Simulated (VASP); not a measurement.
AlN: energy against strain

AlN (wurtzite, P6_3mc, 10.458 Å³/atom and stress up to 0.12 GPa in the relaxed cell, c along z) under a strain ε along a direction in the basal plane (axis x), the other axes held. PBEsol in VASP (plane waves, PAW), 600 eV, 12×12×6 Γ-centred mesh, Gaussian smearing 0.05 eV; ions are relaxed, or left where forces stay under 0.02 eV/Å, within the symmetry of each cell.

Here s stands for strain and y for E less E0.

```csv
strain (%),E less E0 (meV/atom)
-3.00,?
-1.50,3.01
-1.00,1.36
-0.50,0.36
0.00,0.00
0.50,0.26
1.00,1.13
1.50,2.60
```

Problem. Using a parabola, estimate the missing y at s = -3.00 from the other rows, showing the fit.

Solution. Least squares gives y = -0.001 - 0.1279·s + 1.2471·s². Residuals (row less fit): 0.013, -0.014, -0.015, 0.001, 0.013, 0.012, -0.013; standard error 0.016 (degrees of freedom: 4). Twice the quadratic coefficient over the volume, 2 × 1.2471 meV × 10⁴ × 0.1602 / 10.458 Å³, is the elastic constant C11 = 382 ± 2 GPa (± standard error of the fit, which holds the terms cut off). At the withheld row, y = -0.001 - 0.1279 × (-3.0) + 1.2471 × (-3.0)² = 11.607 meV/atom. The calculation gives 12.03 meV/atom, 0.423 meV/atom above the prediction (3.5 % of the range of y in the table). The row lies outside the fitted rows, so this is an extrapolation. From the scatter of the fitted rows alone, a prediction at this place has a standard error of 0.063 meV/atom, so the miss is 6.7 times that.

A polynomial of degree 3 through the 12 other runs of the series gives 12.02 there, so most of the miss is curvature that the fit leaves out. Rows are the converged runs of the series near zero and its far end; series whose fitted rows scatter by over a few per cent of the range, as at a crossing or softening among them, aren't shown in this form, nor equations of state whose B0' disagrees with the runs' pressures. Most that stay on the fit to the last digits aren't either.
